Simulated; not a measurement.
**CdI2: thickness series**

Start from CdI2 in the CdI2 type structure (space group P-3m1, No. 164; a = 4.242 Å, c = 6.824 Å; layered, stacked along the Cartesian z axis).

Free-standing slabs (3 atom(s) a layer) normal to the stacking axis with 15 Å of vacuum; in-plane cell relaxed.

All numbers come from PBE-D3(BJ) (PAW; 420 eV plane waves; spin-orbit coupling left out), earlier PAW set.

Notes on the quantities. excess energy per area of both faces: slab less bulk energy over the cell's area: twice a surface energy.

```json
[
 {"case": "base", "band gap": "2.30 eV", "shortest interatomic distance": "2.999 Å", "excess energy per area of both faces": "–", "gap character": "–", "in-plane lattice parameter a": "4.242 Å"},
 {"case": "1 layer", "band gap": "2.44 eV", "shortest interatomic distance": "3.003 Å", "excess energy per area of both faces": "0.22 J/m²", "gap character": "indirect, Γ → M", "in-plane lattice parameter a": "4.242 Å"},
 {"case": "2 layers", "band gap": "2.36 eV", "shortest interatomic distance": "3.000 Å", "excess energy per area of both faces": "0.23 J/m²", "gap character": "indirect, Γ–M (18 % along) → M", "in-plane lattice parameter a": "4.242 Å"},
 {"case": "3 layers", "band gap": "2.34 eV", "shortest interatomic distance": "2.999 Å", "excess energy per area of both faces": "0.23 J/m²", "gap character": "indirect, k = (0, 0.111, 0) in the run's primitive reciprocal basis → M", "in-plane lattice parameter a": "4.243 Å"}
]
```

The excess energy carries the mismatch between the slab's and the bulk's meshes. With I present, leaving out spin-orbit coupling can change the band edges. Stability against distortions was not tested.
